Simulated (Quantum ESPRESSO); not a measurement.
**A self-consistent single point of Mg6CuW (Amm2, 8 atoms in the cell) with Quantum ESPRESSO**

Computed with PBEsol, SSSP 1.1.2 efficiency (PBE) pseudopotentials (plane waves; Quantum ESPRESSO).

Input as run:

```fortran
&CONTROL
 calculation = 'scf'
 prefix = 'run'
 outdir = './tmp'
 pseudo_dir = './'
 tprnfor = .true.
 tstress = .true.
/
&SYSTEM
 ibrav = 0
 nat = 8
 ntyp = 3
 ecutwfc = 50
 ecutrho = 400
 occupations = 'smearing'
 smearing = 'marzari-vanderbilt'
 degauss = 0.0073499
 input_dft = 'pbesol'
/
&ELECTRONS
 conv_thr = 1e-10
 mixing_beta = 0.4
/
ATOMIC_SPECIES
Mg    24.3050  Mg.pbe-n-kjpaw_psl.0.3.0.UPF
Cu    63.5460  Cu_pbe_v1.2.uspp.F.UPF
W    183.8400  W_pbe_v1.2.uspp.F.UPF
ATOMIC_POSITIONS {angstrom}
Mg    0.0000000000   -1.4157089632    6.1962801558
Mg    0.0000000000    1.4157089632    6.1962801558
Mg    0.0000000000    0.0000000000    3.4964408874
Mg    2.3965800000   -1.5538078976    4.3669301928
Mg    2.3965800000    1.5538078976    4.3669301928
Mg    2.3965800000    0.0000000000    1.7466461322
Cu    0.0000000000    0.0000000000    8.5518699762
W     2.3965800000    0.0000000000    7.0602623070
K_POINTS {automatic}
4 4 4  1 1 1
CELL_PARAMETERS {angstrom}
   4.7931600000     0.0000000000     0.0000000000
   0.0000000000     2.9982400000     5.2477050000
   0.0000000000    -2.9982400000     5.2477050000
```

Log, with long lists cut:

```
     file Mg.pbe-n-kjpaw_psl.0.3.0.UPF: wavefunction(s)  3S renormalized

     Message from routine setup:
     using ibrav=0 with symmetry is DISCOURAGED, use correct ibrav instead
     G-vector sticks info
     --------------------
     sticks:   dense  smooth     PW     G-vecs:    dense   smooth      PW
     Sum        3297    1647    467               137483    48653    7455

     bravais-lattice index     =            0
     lattice parameter (alat)  =       9.0578  a.u.
     unit-cell volume          =    1017.8513 (a.u.)^3
     number of atoms/cell      =            8
     number of atomic types    =            3
     number of electrons       =        45.00
     number of Kohn-Sham states=           28
     kinetic-energy cutoff     =      50.0000  Ry
     charge density cutoff     =     400.0000  Ry
     scf convergence threshold =      1.0E-10
     mixing beta               =       0.4000
     number of iterations used =            8  plain     mixing
     Exchange-correlation= PBESOL
                           (   1   4  10   8   0   0   0)

     crystal axes: (cart. coord. in units of alat)
               a(1) = (   1.000000   0.000000   0.000000 )
               a(2) = (   0.000000   0.625525   1.094832 )
               a(3) = (   0.000000  -0.625525   1.094832 )

     reciprocal axes: (cart. coord. in units 2 pi/alat)
               b(1) = (  1.000000  0.000000 -0.000000 )
               b(2) = ( -0.000000  0.799329  0.456691 )
               b(3) = (  0.000000 -0.799329  0.456691 )

     ./Mg.pbe-n-kjpaw_psl.0.3.0.UPF
     Pseudo is Projector augmented-wave + core cor, Zval =  2.0
     Shape of augmentation charge: PSQ
     Using radial grid of 1129 points,  4 beta functions with:
     Q(r) pseudized with 0 coefficients

     ./Cu_pbe_v1.2.uspp.F.UPF
     Pseudo is Ultrasoft + core correction, Zval = 19.0
     Using radial grid of  867 points,  6 beta functions with:
     Q(r) pseudized with  8 coefficients,  rinner =    1.150   1.150   1.150
                                                       1.150   1.150

     ./W_pbe_v1.2.uspp.F.UPF
     Pseudo is Ultrasoft + core correction, Zval = 14.0
     Using radial grid of  923 points,  8 beta functions with:
     Q(r) pseudized with  6 coefficients,  rinner =    1.350   1.350   1.350
                                                       1.350   1.350   1.350
                                                       1.350

     atomic species   valence    mass     pseudopotential
     Mg                2.00    24.30500     Mg( 1.00)
     Cu               19.00    63.54600     Cu( 1.00)
     W                14.00   183.84000     W ( 1.00)

      4 Sym. Ops. (no inversion) found

   Cartesian axes

     site n.     atom                  positions (alat units)
         1        Mg     tau(   1) = (   0.0000000  -0.2953603   1.2927338  )
         2        Mg     tau(   2) = (   0.0000000   0.2953603   1.2927338  )
         3        Mg     tau(   3) = (   0.0000000   0.0000000   0.7294647  )
         4        Mg     tau(   4) = (   0.5000000  -0.3241719   0.9110754  )
         5        Mg     tau(   5) = (   0.5000000   0.3241719   0.9110754  )
         6        Mg     tau(   6) = (   0.5000000   0.0000000   0.3644039  )
         7        Cu     tau(   7) = (   0.0000000   0.0000000   1.7841820  )
         8        W      tau(   8) = (   0.5000000   0.0000000   1.4729870  )

     number of k points=    12  Marzari-Vanderbilt smearing, width (Ry)=  0.0073
                       cart. coord. in units 2pi/alat
        k(    1) = (   0.1250000   0.0000000   0.1141728), wk =   0.1250000
        k(    2) = (   0.1250000  -0.1998322   0.2283455), wk =   0.2500000
        k(    3) = (   0.1250000   0.3996645  -0.1141728), wk =   0.2500000
   [... 9 lines left out ...]

     Dense  grid:   137483 G-vectors     FFT dimensions: (  60,  75,  75)

     Smooth grid:    48653 G-vectors     FFT dimensions: (  45,  54,  54)

     Initial potential from superposition of free atoms

     starting charge      43.8941, renormalised to      45.0000

     negative rho (up, down):  6.482E-02 0.000E+00

     Self-consistent Calculation

     iteration #  1     ecut=    50.00 Ry     beta= 0.40
     Davidson diagonalization with overlap
     ethr =  1.00E-02,  avg # of iterations =  2.1

     negative rho (up, down):  6.463E-02 0.000E+00

     total energy              =    -758.24070836 Ry
     estimated scf accuracy    <       0.95148334 Ry

     iteration #  2     ecut=    50.00 Ry     beta= 0.40
     Davidson diagonalization with overlap
     ethr =  2.11E-03,  avg # of iterations =  4.0

     negative rho (up, down):  6.529E-02 0.000E+00

     total energy              =    -757.20580652 Ry
     estimated scf accuracy    <      16.06233480 Ry

     iteration #  3     ecut=    50.00 Ry     beta= 0.40
     Davidson diagonalization with overlap
     ethr =  2.11E-03,  avg # of iterations =  4.0

     negative rho (up, down):  6.611E-02 0.000E+00

     total energy              =    -758.51215277 Ry
     estimated scf accuracy    <       0.47464357 Ry

   [... 13 blocks of this kind left out ...]

     iteration # 17     ecut=    50.00 Ry     beta= 0.40
     Davidson diagonalization with overlap
     ethr =  4.00E-12,  avg # of iterations =  4.7

     negative rho (up, down):  6.731E-02 0.000E+00

     total energy              =    -758.56136771 Ry
     estimated scf accuracy    <          2.4E-10 Ry

     iteration # 18     ecut=    50.00 Ry     beta= 0.40
     Davidson diagonalization with overlap
     ethr =  5.30E-13,  avg # of iterations =  6.8

     negative rho (up, down):  6.731E-02 0.000E+00

     End of self-consistent calculation

          k = 0.1250 0.0000 0.1142 (  6080 PWs)   bands (ev):

  -105.7416 -66.8063 -63.1754 -63.1412 -63.0870 -31.0848 -31.0218 -30.9740
    -0.5906   3.1321   3.3408   3.6107   3.7157   3.9259   3.9322   4.2603
     4.3581   4.6296   5.4385   5.4446   5.7597   6.1123   6.3648   7.0203
     7.5366   7.9354   8.9687   9.2849

          k = 0.1250-0.1998 0.2283 (  6060 PWs)   bands (ev):

  -105.7416 -66.8063 -63.1754 -63.1412 -63.0870 -31.0848 -31.0219 -30.9741
    -0.0580   1.9980   2.5863   3.5823   3.7504   3.8813   3.9072   3.9831
     4.5120   4.9068   5.4527   5.7526   6.0799   6.3940   7.0102   7.4410
     7.6636   8.2599   9.1045   9.5274

   [... 10 blocks of this kind left out ...]

     the Fermi energy is     6.6852 ev

!    total energy              =    -758.56136771 Ry
     estimated scf accuracy    <          2.1E-12 Ry
     smearing contrib. (-TS)   =       0.00029212 Ry
     internal energy E=F+TS    =    -758.56165983 Ry

     The total energy is F=E-TS. E is the sum of the following terms:
     one-electron contribution =    -566.36023258 Ry
     hartree contribution      =     294.53081527 Ry
     xc contribution           =     -88.78282359 Ry
     ewald contribution        =    -215.19302439 Ry
     one-center paw contrib.   =    -182.75639453 Ry

     convergence has been achieved in  18 iterations

     negative rho (up, down):  6.731E-02 0.000E+00

     Forces acting on atoms (cartesian axes, Ry/au):

     atom    1 type  1   force =     0.00000000   -0.00189088    0.00041961
     atom    2 type  1   force =     0.00000000    0.00189088    0.00041961
     atom    3 type  1   force =     0.00000000    0.00000000   -0.00005911
     atom    4 type  1   force =     0.00000000    0.00033319    0.00051300
     atom    5 type  1   force =     0.00000000   -0.00033319    0.00051300
     atom    6 type  1   force =     0.00000000    0.00000000    0.00129881
     atom    7 type  2   force =     0.00000000    0.00000000   -0.00874476
     atom    8 type  3   force =     0.00000000    0.00000000    0.00563985

     Total force =     0.010873     Total SCF correction =     0.000002

     negative rho (up, down):  6.731E-02 0.000E+00
          total   stress  (Ry/bohr**3)                   (kbar)     P=      -14.32
  -0.00011480   0.00000000   0.00000000          -16.89        0.00        0.00
   0.00000000  -0.00005503   0.00000000            0.00       -8.10        0.00
   0.00000000   0.00000000  -0.00012218            0.00        0.00      -17.97

   JOB DONE.
```

The run converged in 18 iterations.

The starting cell comes from a database of computed structures (which also holds hypothetical and non-ambient phases and stackings), without a prior relaxation at this level. Spin polarisation is off.

Cost on one core of a shared machine: roughly 3 min.
